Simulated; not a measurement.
**SnO: uniaxial strain ε_yy = −0.77 %**

Take SnO in the litharge type structure (space group P4/nmm, No. 129; a = 3.8371 Å, c = 4.7586 Å; layered, stacked along the Cartesian z axis) as the base. Axes: x, y, z lie along a, b, c of the conventional cell.

It is then changed as follows: the cell is compressed by 0.77 % along y with no lateral relaxation; the atoms relax in the strained cell.

Method: PBE-D3(BJ)/PAW, spin-orbit coupling left out. k-mesh 12×12×10 (Γ-centred); smearing 0.05 eV (Fermi–Dirac).

The volume per atom drops by 0.135 Å³ to 17.38 Å³ and the shortest interatomic distance shrinks by 0.0065 Å (2.241 Å → 2.235 Å). The energy goes up by 0.3 meV/atom and the band gap stays zero. The stress (xx, yy, zz, yz, xz, xy; compression positive) comes out as (0.6, 0.7, 0.1, 0.0, 0.0, 0.0) GPa (rough).

Without a gap, meshes like the base's 12×12×10 leave anisotropic stresses uncertain by several tenths of a GPa, and small strain energies with them. Stability against distortions was not tested. The final runs are not spin-polarised. A zero or small gap of SnO can be the functional's error rather than a property of the material.
